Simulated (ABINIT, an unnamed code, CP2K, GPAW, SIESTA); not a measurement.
# TePb (Fm-3m, 2 atoms in the cell) computed with different codes at matched settings

Self-consistent single point.

```
TePb
1.0
    0.00000     3.33206     3.33206
    3.33206     0.00000     3.33206
    3.33206     3.33206     0.00000
Te Pb
1 1
Direct
  0.00000   0.00000   0.00000
  0.50000   0.50000   0.50000
```

Shared settings, as the unnamed code writes them: kpoints.mp_grid.grid = 9 9 9; scf.occupations.method = fixed. Potentials and cutoffs stand in the table.

| code | model | pressure (GPa) | cutoff |
|---|---|---|---|
| unnamed code | PBEsol, PAW files made with PBE | -3.63 | default |
| SIESTA | GGA PBEsol, numerical atomic orbitals DZP, PseudoDojo PBEsol standard norm-conserving potentials (rewritten from UPF to PSML) | -3.07 | grid 400 Ry |
| ABINIT | PBEsol, PAW (JTH v2.0 PBE PAW, files made for PBE) | -3.81 | 20 Ha |
| GPAW | PBEsol, GPAW PAW datasets PBEsol (made by gpaw-setup) | -3.82 | 600 eV |
| CP2K | PBEsol, GPW, DZVP-MOLOPT-PBE-GTH basis, GTH-PBE potentials (POTENTIAL_UZH) | -2.33 | grid 400 Ry |

On the unnamed code's run: spin-orbit coupling is off.

The spread over the programs that give each value: pressure within 1.49 GPa.

SIESTA and CP2K use small atom-centred bases, whose incompleteness enters pressures, forces and empty levels differently from a plane-wave cutoff. The unnamed code's pressure is given at a fixed set of plane waves, as the other plane-wave codes print theirs. In the pressure, CP2K (by 1.48) lies more than 1 GPa from the median of the plane-wave programs.

This mesh misses zone-boundary points where a band edge of such crystals can lie, so no gaps are given.

The starting cell comes from a database of computed structures (which also holds hypothetical and non-ambient phases and stackings), without a prior relaxation at this level. Its lattice was rescaled by a random factor within 2.5 % of one.

Left out of this page: Elk and FLEUR (not drawn, or without a comparable value).

Keys are those of the unnamed code.
